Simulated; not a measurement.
The structure below was relaxed with PBE-D3(BJ) (plane waves to 420 eV, PAW, without spin-orbit coupling).

```
CELL_PARAMETERS angstrom
      4.09677     0.00000     0.00000
     -2.04838     3.54791     0.00000
      0.00000     0.00000     5.68108
ATOMIC_POSITIONS crystal
  Pd 0.00000 0.00000 0.00000
  I  0.33333 0.66667 0.26622
  I  0.66667 0.33333 0.73378
```

Task: Find the space group and the Wyckoff positions.

Result: Space group P-3m1 (No. 164); a = 4.097 Å, b = 4.097 Å, c = 5.681 Å, α = 90.00°, β = 90.00°, γ = 120.00°

```json
[
 {"atom": "Pd", "site": "1a", "symmetry": "-3m.", "x": "0.0000", "y": "0.0000", "z": "0.0000"},
 {"atom": "I", "site": "2d", "symmetry": "3m.", "x": "0.3333", "y": "0.6667", "z": "0.2662"}
]
```

Task: Describe the coordination.

Result: The crystal has 3 atoms in its conventional cell. Lattice parameters: a = b = 4.097 Å, c = 5.681 Å, α = β = 90.00°, γ = 120.00°. Pd has 6 I at 2.807 Å (octahedral). I is coordinated by 3 Pd at 2.807 Å (trigonal pyramidal). (Neighbours: up to the widest gap in distance over summed covalent radii, below 1.35, at either atom; cation-cation and far metal-metal contacts left out.)

No phonon test of stability was made. The final runs are not spin-polarised. The cell was made from PbI2 by this change: Pb → Pd; the result is a hypothetical phase, not in the database extracts checked. PdI2 has a high density of states at the Fermi level and may be magnetic at this level.

The program is an electronic-structure code.
